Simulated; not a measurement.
We look at the adsorption energy of N2 on slab B, per molecule. Reaction: cell B + N2 (gas) → cell A. The sign is products less reactants.

Cell A: a slab of Ru (hcp, P6₃/mmc) cut along (0001), 92 atoms, oblique cell of 16.33 × 8.17 Å (115.5 Å²), symmetry Pm within 0.02 Å, 13.8 Å thick under 16 Å of vacuum, in-plane vectors held at the crystal's; planes from bottom to top: Ru18 × 4 | Ru9 × 2 | N × 2, its two faces unlike (dipole correction applied); added, foreign or displaced atoms, above the top plane: N2 bound through N to 1 Ru at 1.92 Å; against B it holds N2 more, on a cell with 18 atoms a plane; spin state with PBE: run without spin, k-point mesh 3×5×1.
```xyz
92
Lattice="16.3316 0.0000 0.0000 4.0829 7.0718 0.0000 0.0000 0.0000 29.8724" Properties=species:S:1:pos:R:3 pbc="T T T"
Ru    16.3377     1.5681     8.0909
Ru     2.7155     1.5752     8.0881
Ru     5.4546     1.5652     8.0854
Ru     8.1725     1.5675     8.0841
Ru    10.9073     1.5602     8.0953
Ru    13.6203     1.5647     8.0966
Ru    17.6986     3.9252     8.0909
Ru     4.0771     3.9321     8.0886
Ru     6.8141     3.9234     8.0856
Ru     9.5336     3.9250     8.0841
Ru    12.2684     3.9171     8.0950
Ru    14.9830     3.9216     8.0960
Ru    19.0606     6.2819     8.0913
Ru     5.4381     6.2894     8.0886
Ru     8.1766     6.2799     8.0854
Ru    10.8937     6.2826     8.0845
Ru    13.6296     6.2749     8.0950
Ru    16.3428     6.2803     8.0966
Ru     0.0012    -0.0021    10.1568
Ru     2.7265    -0.0033    10.1540
Ru     5.4547    -0.0062    10.1351
Ru     8.1787    -0.0073    10.1708
Ru    10.8949    -0.0040    10.1674
Ru    13.6189    -0.0053    10.1787
Ru     1.3630     2.3561    10.1534
Ru     4.0880     2.3550    10.1540
Ru     6.8161     2.3507    10.1345
Ru     9.5395     2.3499    10.1702
Ru    12.2557     2.3531    10.1674
Ru    14.9778     2.3533    10.1786
Ru     2.7244     4.7146    10.1568
Ru     5.4487     4.7117    10.1558
Ru     8.1771     4.7081    10.1345
Ru    10.9005     4.7070    10.1708
Ru    13.6167     4.7105    10.1666
Ru    16.3386     4.7103    10.1786
Ru    16.3395     1.5704    12.3265
Ru     2.7093     1.5788    12.2965
Ru     5.4512     1.5684    12.2844
Ru     8.1794     1.5632    12.2969
Ru    10.8951     1.5673    12.3286
Ru    13.6184     1.5663    12.3378
Ru    17.6975     3.9225    12.3265
Ru     4.0694     3.9340    12.3022
Ru     6.8160     3.9223    12.2853
Ru     9.5408     3.9212    12.2969
Ru    12.2570     3.9244    12.3273
Ru    14.9776     3.9247    12.3385
Ru    19.0609     6.2818    12.3348
Ru     5.4326     6.2951    12.3022
Ru     8.1722     6.2813    12.2844
Ru    10.9017     6.2780    12.2979
Ru    13.6177     6.2810    12.3273
Ru    16.3404     6.2811    12.3378
Ru    -0.0488     0.0299    14.4774
Ru     2.7238     0.0003    14.4249
Ru     5.4402     0.0021    14.4263
Ru     8.2167    -0.0301    14.4977
Ru    10.8905    -0.0019    14.4112
Ru    13.6125    -0.0016    14.4074
Ru     1.3255     2.3777    14.4734
Ru     4.0835     2.3555    14.4249
Ru     6.8094     2.3525    14.4344
Ru     9.5751     2.3293    14.5000
Ru    12.2518     2.3559    14.4112
Ru    14.9780     2.3551    14.4072
Ru     2.6717     4.7418    14.4774
Ru     5.4523     4.7097    14.4155
Ru     8.1722     4.7130    14.4344
Ru    10.9392     4.6855    14.4977
Ru    13.6119     4.7133    14.4113
Ru    16.3371     4.7093    14.4072
Ru     2.7137     1.5763    16.5509
Ru     5.4399     1.5725    16.5671
Ru     8.0975     1.6036    16.5120
Ru     4.1083     3.9314    16.5300
Ru     6.8166     3.9220    16.5665
Ru     9.4648     3.9718    16.5120
Ru     5.4543     6.2627    16.5300
Ru     8.1629     6.2890    16.5671
Ru    10.8235     6.3231    16.5026
Ru     0.1345    -0.1083    18.4528
Ru     2.7319    -0.0146    18.6023
Ru     5.3922     0.0298    18.6015
Ru     1.5934     2.2231    18.9734
Ru     4.1005     2.3559    18.6023
Ru     6.7246     2.3877    18.6226
Ru     2.8829     4.6522    18.4528
Ru     5.4541     4.7086    18.5976
Ru     8.0994     4.7689    18.6226
N      1.1557     2.4758    20.8307
N      0.9242     2.6095    21.9250
```

Cell B: a slab of composition Ru90 built on Ru (hcp, P6₃/mmc) (0001), with 87 atoms on that crystal's sites, 90 atoms, oblique cell of 16.33 × 8.17 Å (115.5 Å²), symmetry Pm within 0.02 Å, 10.5 Å thick under 16 Å of vacuum, in-plane vectors held at the crystal's; planes from bottom to top: Ru18 × 4 | Ru9 × 2, its two faces unlike (dipole correction applied); spin state with PBE: run without spin, k-point mesh 3×5×1.
```
CELL_PARAMETERS angstrom
     16.33162     0.00000     0.00000
      4.08290     7.07180     0.00000
      0.00000     0.00000    26.75611
ATOMIC_POSITIONS crystal
  Ru 0.94441 0.22226 0.30249
  Ru 0.11006 0.22327 0.30244
  Ru 0.27797 0.22203 0.30236
  Ru 0.44443 0.22224 0.30233
  Ru 0.61214 0.22120 0.30270
  Ru 0.77813 0.22187 0.30269
  Ru 0.94441 0.55559 0.30249
  Ru 0.11006 0.55661 0.30244
  Ru 0.27797 0.55537 0.30236
  Ru 0.44443 0.55557 0.30233
  Ru 0.61214 0.55453 0.30270
  Ru 0.77813 0.55521 0.30269
  Ru 0.94441 0.88893 0.30249
  Ru 0.11006 0.88994 0.30244
  Ru 0.27797 0.88870 0.30236
  Ru 0.44443 0.88890 0.30233
  Ru 0.61214 0.88786 0.30270
  Ru 0.77813 0.88854 0.30269
  Ru 0.99961 0.00039 0.37968
  Ru 0.16650 0.00017 0.37966
  Ru 0.33375 0.99959 0.37897
  Ru 0.50044 0.99956 0.38032
  Ru 0.66671 0.99996 0.38011
  Ru 0.83338 0.99995 0.38051
  Ru 0.99961 0.33372 0.37968
  Ru 0.16650 0.33350 0.37966
  Ru 0.33375 0.33292 0.37897
  Ru 0.50044 0.33289 0.38032
  Ru 0.66671 0.33329 0.38011
  Ru 0.83338 0.33329 0.38051
  Ru 0.99961 0.66705 0.37968
  Ru 0.16650 0.66683 0.37966
  Ru 0.33375 0.66625 0.37897
  Ru 0.50044 0.66623 0.38032
  Ru 0.66671 0.66662 0.38011
  Ru 0.83338 0.66662 0.38051
  Ru 0.94430 0.22237 0.46088
  Ru 0.10937 0.22397 0.45991
  Ru 0.27783 0.22217 0.45930
  Ru 0.44500 0.22167 0.45979
  Ru 0.61114 0.22219 0.46087
  Ru 0.77790 0.22210 0.46123
  Ru 0.94430 0.55570 0.46088
  Ru 0.10937 0.55730 0.45991
  Ru 0.27783 0.55551 0.45930
  Ru 0.44500 0.55500 0.45979
  Ru 0.61114 0.55553 0.46087
  Ru 0.77790 0.55543 0.46123
  Ru 0.94430 0.88904 0.46088
  Ru 0.10937 0.89063 0.45991
  Ru 0.27783 0.88884 0.45930
  Ru 0.44500 0.88833 0.45979
  Ru 0.61114 0.88886 0.46087
  Ru 0.77790 0.88876 0.46123
  Ru 0.99571 0.00429 0.54108
  Ru 0.16644 0.00023 0.53908
  Ru 0.33291 0.00042 0.53959
  Ru 0.50363 0.99637 0.54205
  Ru 0.66632 0.00035 0.53873
  Ru 0.83315 0.00018 0.53862
  Ru 0.99571 0.33762 0.54108
  Ru 0.16644 0.33356 0.53908
  Ru 0.33291 0.33375 0.53959
  Ru 0.50363 0.32970 0.54205
  Ru 0.66632 0.33368 0.53873
  Ru 0.83315 0.33351 0.53862
  Ru 0.99571 0.67096 0.54108
  Ru 0.16644 0.66689 0.53908
  Ru 0.33291 0.66709 0.53959
  Ru 0.50363 0.66303 0.54205
  Ru 0.66632 0.66702 0.53873
  Ru 0.83315 0.66685 0.53862
  Ru 0.11090 0.22243 0.61851
  Ru 0.27742 0.22258 0.61935
  Ru 0.43877 0.22789 0.61706
  Ru 0.11090 0.55577 0.61851
  Ru 0.27742 0.55591 0.61935
  Ru 0.43877 0.56123 0.61706
  Ru 0.11090 0.88910 0.61851
  Ru 0.27742 0.88924 0.61935
  Ru 0.43877 0.89456 0.61706
  Ru 0.01367 0.98633 0.69369
  Ru 0.16683 0.99984 0.69522
  Ru 0.32786 0.00548 0.69597
  Ru 0.01367 0.31967 0.69369
  Ru 0.16683 0.33317 0.69522
  Ru 0.32786 0.33881 0.69597
  Ru 0.01367 0.65300 0.69369
  Ru 0.16683 0.66651 0.69522
  Ru 0.32786 0.67214 0.69597
```

Reference: an isolated N2 molecule (singlet) in a box of 11 × 11 × 13 Å.

All numbers come from an electronic-structure code, plane waves with PAW, the program's default PAW set, cutoff 420 eV, 500 eV for r2SCAN. The structures are at rest with PBE, within the held lattices; other levels are single points on them. Neutral cells; Fermi-Dirac smearing of at most 0.10 eV in the solids, energies taken to zero width. The lattices are those relaxed with PBE or held as stated, so at other levels the solids can be strained, which adds to the spread. Larger cells are relaxed from a start prepared with the learned potential CHGNet, on a coarser mesh till forces fall under 0.03 eV/Å, which some starts already meet. A dispersion term (D3(BJ), or D4 for r2SCAN) was computed beside these levels and is taken off wherever the name lacks it. The PAW files were made for PBE and serve at the other functionals too. Space groups of crystals are read within 0.01 Å. No zero-point or thermal terms. The structures are the rest points that the relaxations reached, not proven lowest. No Hubbard U is applied. No correction for cell size. Cell A has symmetry Pm within 0.02 Å and got no random move, so less symmetric positions, which may lie lower, weren't tried. Cell B has symmetry Pm within 0.02 Å and got no random move, so less symmetric positions, which may lie lower, weren't tried.

Question: Estimate the value that r2SCAN returns for this input.

Answer: -0.94 eV, for cell B + N2 (gas) → cell A.

Question: List the value at the remaining levels and say how far they part.

Answer: 
```csv
Functional,value (eV),less r2SCAN
PBE,-0.86,0.08
```

The levels shown span 0.08 eV, from r2SCAN (-0.94) to PBE (-0.86).
